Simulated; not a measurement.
Surface: beta-cristobalite SiO2(100) with geminal silanols, 2x2 cell, lowest Si atoms H-capped and held; cell 10.3 x 10.3 Å; in-plane lattice constant set by hand; about 5 Å thick over its heavy atoms, 20 atoms held. Calculation: PBE-D3(BJ) (plane waves to 420 eV, PAW). k mesh 1 x 1 x 1. Some slab states, those with an expected open shell, are spin-polarised and the others are not. A thicker slab, a larger cell or a denser mesh can move such energies by a tenth of an eV or more. All energies are electronic energies at 0 K, without vibrations. Relaxed states are local minima reached from one prepared geometry each.

One CH3 a cell is brought to beta-cristobalite SiO2(100) with geminal silanols. Relaxed result near the molecule:

```
atom    x (Å)   y (Å)  z (Å)
-----  ------  ------  -----
O(36)   1.533  10.322  6.570
H(37)   1.463   9.564  7.201
O(40)   1.501   5.120  6.565
O(42)  -1.044   5.859  6.816
O(50)   4.078   5.888  6.784
H(51)   3.150   5.608  6.592
C(a0)   1.458   8.024  8.487
H(a1)   0.494   7.606  8.203
H(a2)   2.370   7.606  8.065
H(a3)   1.519   8.707  9.331
```

What is the adsorption energy against the free CH3 and the slab before, and how much of it is dispersion?

-0.33 eV (negative: bound); the D3 term gives -0.15 eV of it, the free CH3 being spin-polarised. Its closest contact to the surface is C(a0) to H(37) at 2.01 Å.

The cristobalite slab is an idealised model of a hydroxylated silica surface, not a relaxed bulk phase.
